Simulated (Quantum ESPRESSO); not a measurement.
Output of a Quantum ESPRESSO run (abridged):

```
     G-vector sticks info
     --------------------
     sticks:   dense  smooth     PW     G-vecs:    dense   smooth      PW
     Sum        2589    2077    581               108169    77455   11347

     bravais-lattice index     =            0
     lattice parameter (alat)  =      13.6130  a.u.
     unit-cell volume          =    2265.6525 (a.u.)^3
     number of atoms/cell      =           23
     number of atomic types    =            3
     number of electrons       =       184.00
     number of Kohn-Sham states=           96
     kinetic-energy cutoff     =      40.0000  Ry
     charge density cutoff     =     200.0000  Ry
     scf convergence threshold =      1.0E-10
     mixing beta               =       0.3000
     number of iterations used =            8  plain     mixing
     Exchange-correlation= SLA  PW   PSX  PSC
                           (   1   4  10   8   0   0   0)

     crystal axes: (cart. coord. in units of alat)
               a(1) = (   1.000000   0.000000   0.000000 )
               a(2) = (   0.496252   0.878625   0.000000 )
               a(3) = (   0.010623  -0.001846   1.022182 )

     reciprocal axes: (cart. coord. in units 2 pi/alat)
               b(1) = (  1.000000 -0.564805 -0.011412 )
               b(2) = ( -0.000000  1.138142  0.002056 )
               b(3) = (  0.000000  0.000000  0.978300 )

     ./sr_pbesol_v1.uspp.F.UPF
     Pseudo is Ultrasoft + core correction, Zval = 10.0
     Using radial grid of  883 points,  6 beta functions with:
     Q(r) pseudized with  6 coefficients,  rinner =    1.400   1.400   1.400
                                                       1.400   1.400

     ./la_pbesol_v1.uspp.F.UPF
     Pseudo is Ultrasoft + core correction, Zval = 11.0
     Using radial grid of  995 points,  8 beta functions with:
     Q(r) pseudized with  8 coefficients,  rinner =    1.700   1.700   1.700
   [... lines left out ...]
        k(    3) = (   0.0000000   0.3793807   0.0006852), wk =   0.1481481
        k(    4) = (   0.0000000   0.3793807   0.3267851), wk =   0.1481481
        k(    5) = (   0.0000000   0.3793807  -0.3254146), wk =   0.1481481
        k(    6) = (   0.3333333  -0.1882685  -0.0038041), wk =   0.1481481
        k(    7) = (   0.3333333  -0.1882685   0.3222958), wk =   0.1481481
        k(    8) = (   0.3333333  -0.1882685  -0.3299040), wk =   0.1481481
        k(    9) = (   0.3333333   0.1911122  -0.0031188), wk =   0.1481481
        k(   10) = (   0.3333333   0.1911122   0.3229810), wk =   0.1481481
        k(   11) = (   0.3333333   0.1911122  -0.3292187), wk =   0.1481481
        k(   12) = (   0.3333333  -0.5676492  -0.0044893), wk =   0.1481481
        k(   13) = (   0.3333333  -0.5676492   0.3216106), wk =   0.1481481
        k(   14) = (   0.3333333  -0.5676492  -0.3305892), wk =   0.1481481

     Dense  grid:   108169 G-vectors     FFT dimensions: (  64,  64,  64)

     Smooth grid:    77455 G-vectors     FFT dimensions: (  60,  60,  60)

     Initial potential from superposition of free atoms

     starting charge     183.8223, renormalised to     184.0000

     negative rho (up, down):  4.467E-01 0.000E+00
     Self-consistent Calculation

     iteration #  1     ecut=    40.00 Ry     beta= 0.30
     Davidson diagonalization with overlap
     ethr =  1.00E-02,  avg # of iterations =  1.0

     negative rho (up, down):  4.484E-01 0.000E+00

     total energy              =   -1409.47243589 Ry
     estimated scf accuracy    <       2.92343061 Ry

     iteration #  2     ecut=    40.00 Ry     beta= 0.30
     Davidson diagonalization with overlap
     ethr =  1.59E-03,  avg # of iterations =  2.0

     negative rho (up, down):  4.424E-01 0.000E+00

     total energy              =   -1409.90685836 Ry
     estimated scf accuracy    <       0.21090831 Ry

     iteration #  3     ecut=    40.00 Ry     beta= 0.30
     Davidson diagonalization with overlap
     ethr =  1.15E-04,  avg # of iterations =  3.6

     negative rho (up, down):  4.123E-01 0.000E+00

     total energy              =   -1409.96511818 Ry
     estimated scf accuracy    <       0.08870681 Ry

   [... 12 blocks of this kind left out ...]

     iteration # 16     ecut=    40.00 Ry     beta= 0.30
     Davidson diagonalization with overlap
     ethr =  1.76E-13,  avg # of iterations =  3.9

     negative rho (up, down):  3.920E-01 0.000E+00

     total energy              =   -1409.98727187 Ry
     estimated scf accuracy    <          2.9E-10 Ry

     iteration # 17     ecut=    40.00 Ry     beta= 0.30
     Davidson diagonalization with overlap
     ethr =  1.58E-13,  avg # of iterations =  3.6

     negative rho (up, down):  3.920E-01 0.000E+00
     End of self-consistent calculation

          k = 0.0000 0.0000 0.0000 (  9663 PWs)   bands (ev):

   -25.2852 -23.6331 -23.5230 -23.4986 -23.4798 -23.4585 -15.3856 -15.3333
   -15.0864 -15.0147 -14.9587 -14.8522 -14.8109 -14.7591 -14.7121 -14.5735
   -14.4953 -14.4611 -14.4008 -14.3130 -14.2889 -14.1469 -14.1363  -7.3849
    -7.3025  -7.2966  -7.2277  -7.2081  -7.1822  -7.1683  -7.1302  -7.1089
    -7.0660  -6.9296  -6.8871  -6.8590  -6.7779  -6.6917  -6.6385  -6.6222
    -6.5048   2.0546   2.0757   2.1658   2.1755   2.2099   2.4411   2.4612
     2.4856   2.7341   2.7540   2.9086   2.9330   2.9983   3.0495   3.1053
     3.2948   3.3561   3.4855   3.5042   3.5782   3.5936   3.6235   3.7343
     3.8633   3.9607   3.9901   4.0549   4.1088   4.2043   4.2450   4.2582
     4.2979   4.3182   4.3711   4.3886   4.4506   4.5029   4.5564   4.5760
     4.5866   4.6224   4.6910   4.7061   4.7294   4.8073   4.8482   4.8922
     4.9256   4.9949   5.0128   5.1020  11.3900  11.4026  11.4181  11.4783

          k = 0.0000 0.0000 0.3261 (  9678 PWs)   bands (ev):

   -25.2852 -23.6217 -23.5345 -23.4990 -23.4797 -23.4586 -15.3850 -15.3329
   -15.1088 -15.0916 -14.9569 -14.8476 -14.8083 -14.7546 -14.6281 -14.5941
   -14.5775 -14.5434 -14.3212 -14.2588 -14.1971 -14.1512 -14.1340  -7.3956
    -7.3848  -7.3686  -7.3660  -7.2361  -7.1674  -7.1576  -7.1161  -7.0990
    -6.9924  -6.8304  -6.8137  -6.7937  -6.7518  -6.7058  -6.6853  -6.6362
    -6.6063   2.0289   2.0661   2.2877   2.2916   2.4474   2.4838   2.6105
     2.6741   2.7024   2.8444   2.8983   3.0129   3.0457   3.0829   3.3645
     3.4028   3.4538   3.5109   3.5530   3.5779   3.6288   3.6374   3.8266
     3.8972   3.9407   3.9489   3.9811   4.0441   4.1049   4.1235   4.1589
     4.2279   4.2535   4.2683   4.3172   4.3654   4.4074   4.4509   4.4655
     4.5121   4.5640   4.6004   4.6574   4.6685   4.7228   4.7835   4.8114
     4.8702   4.9217   4.9686   4.9958  11.4019  11.4207  11.4322  11.4877

   [... 12 blocks of this kind left out ...]

     highest occupied, lowest unoccupied level (ev):     5.1020   11.3900

!    total energy              =   -1409.98727188 Ry
   [... lines left out ...]
     atom   12 type  3   force =     0.00012063    0.00232121   -0.00119316
     atom   13 type  3   force =    -0.00117904   -0.00106400   -0.00098387
     atom   14 type  3   force =    -0.00024004    0.00028735    0.00179977
     atom   15 type  3   force =    -0.00068700    0.00063096    0.00208089
     atom   16 type  3   force =    -0.00058972    0.00118519   -0.00337431
     atom   17 type  3   force =    -0.00237368   -0.00073143   -0.00104479
     atom   18 type  3   force =     0.00188833    0.00324674   -0.00033308
     atom   19 type  3   force =     0.00031591   -0.00031798    0.00230287
     atom   20 type  3   force =     0.00164591   -0.00256867    0.00270784
     atom   21 type  3   force =     0.00337105   -0.00221595   -0.00328496
     atom   22 type  3   force =    -0.00146331    0.00138659    0.00181267
     atom   23 type  3   force =     0.00158701    0.00084698   -0.00235628

     Total force =     0.017606     Total SCF correction =     0.000008

     negative rho (up, down):  3.920E-01 0.000E+00
          total   stress  (Ry/bohr**3)                   (kbar)     P=      -40.63
  -0.00030835  -0.00000138   0.00000216          -45.36       -0.20        0.32
  -0.00000138  -0.00029629  -0.00000225           -0.20      -43.59       -0.33
   0.00000216  -0.00000225  -0.00022386            0.32       -0.33      -32.93

   JOB DONE.
```

Question: What input produced this log?

Answer: Other spellings and defaults could give the same log, and not every line can be read from it. The input that was run (DFT, PBEsol, plane waves, GBRV 1.5 ultrasoft (PBESOL) pseudopotentials):

```fortran
&CONTROL
  calculation = 'scf'
  prefix = 'run'
  outdir = './tmp/'
  pseudo_dir = './'
  tprnfor = .true.
  tstress = .true.
/
&SYSTEM
  ibrav = 0
  nat = 23
  ntyp = 3
  ecutwfc = 40
  ecutrho = 200
  occupations = 'fixed'
  nbnd = 96
/
&ELECTRONS
  conv_thr = 1.0d-10
  mixing_beta = 0.3
/
ATOMIC_SPECIES
Sr    87.6200  sr_pbesol_v1.uspp.F.UPF
La   138.9055  la_pbesol_v1.uspp.F.UPF
F     18.9984  f_pbesol_v1.4.uspp.F.UPF
CELL_PARAMETERS {angstrom}
   7.20369000     0.00000000     0.00000000
   3.57484700     6.32934200     0.00000000
   0.07652200    -0.01330000     7.36348000
ATOMIC_POSITIONS {crystal}
Sr    0.00411000    0.66034000    0.72289000
La    0.64379000    0.02148000    0.25665000
La    0.66500000    0.33822000    0.75633000
La    0.34145000    0.99934000    0.75650000
La    0.35100000    0.66077000    0.24989000
La    0.00384000    0.31742000    0.25156000
F     0.67957000    0.95721000    0.57221000
F     0.95094000    0.35982000    0.57291000
F     0.65740000    0.66670000    0.80707000
F     0.68842000    0.66881000    0.24275000
F     0.99684000    0.98768000    0.24029000
F     0.68510000    0.34509000    0.08230000
F     0.34190000    0.96982000    0.08292000
F     0.64116000    0.32296000    0.41657000
F     0.36390000    0.68625000    0.57713000
F     0.65672000    0.02427000    0.93259000
F     0.29534000    0.64304000    0.93791000
F     0.00126000    0.01122000    0.74953000
F     0.32688000    0.33840000    0.19340000
F     0.34751000    0.32176000    0.69588000
F     0.03775000    0.64114000    0.37647000
F     0.31813000    0.03778000    0.41728000
F     0.03970000    0.33429000    0.93218000
K_POINTS {automatic}
3 3 3  0 0 0
```

The starting cell comes from a database of computed structures (which also holds hypothetical and non-ambient phases and stackings), without a prior relaxation at this level. With a pressure of about -4 GPa the cell is away from its equilibrium volume at this level.
